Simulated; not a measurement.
Start of a relaxation of (ZnO)3/(ScN)3 rock salt (001) superlattice on ZnO (ZnO held in this type, which need not be the stable form):

```xyz
12
Lattice="3.0618 0.0000 0.0000 0.0000 3.0618 0.0000 0.0000 0.0000 13.4745" Properties=species:S:1:pos:R:3 pbc="T T T"
Zn     0.0000     0.0000     0.0000
O      1.5309     1.5309     0.0000
Zn     1.5309     1.5309     2.1650
O      0.0000     0.0000     2.1650
Zn     0.0000     0.0000     4.3300
O      1.5309     1.5309     4.3300
Sc     1.5309     1.5309     6.5758
N      0.0000     0.0000     6.5758
Sc     0.0000     0.0000     8.9023
N      1.5309     1.5309     8.9023
Sc     1.5309     1.5309    11.2288
N      0.0000     0.0000    11.2288
```

The numbers are results of PBE (plane waves to 420 eV, PAW), not measurements. Spin–orbit coupling is left out. Its k-point mesh 10×10×3, Fermi–Dirac width 0.01 eV.

Held fixed: cell quantities a, b, angles; free forces relaxed under 0.02 eV/Å.

### Question
What does it relax into, and how much energy is released?

### Answer
The energy falls by 0.042 eV, and the end has space group P4/mmm, which the start had and the run cannot lower.

```xyz
12
Lattice="3.0618 0.0000 0.0000 0.0000 3.0618 0.0000 0.0000 0.0000 13.3381" Properties=species:S:1:pos:R:3 pbc="T T T"
Zn     0.0000     0.0000    -0.0407
O      1.5309     1.5309     0.0095
Zn     1.5309     1.5309     2.1431
O      0.0000     0.0000     2.1431
Zn     0.0000     0.0000     4.3269
O      1.5309     1.5309     4.2767
Sc     1.5309     1.5309     6.4927
N      0.0000     0.0000     6.5319
Sc     0.0000     0.0000     8.8121
N      1.5309     1.5309     8.8121
Sc     1.5309     1.5309    11.1316
N      0.0000     0.0000    11.0924
```
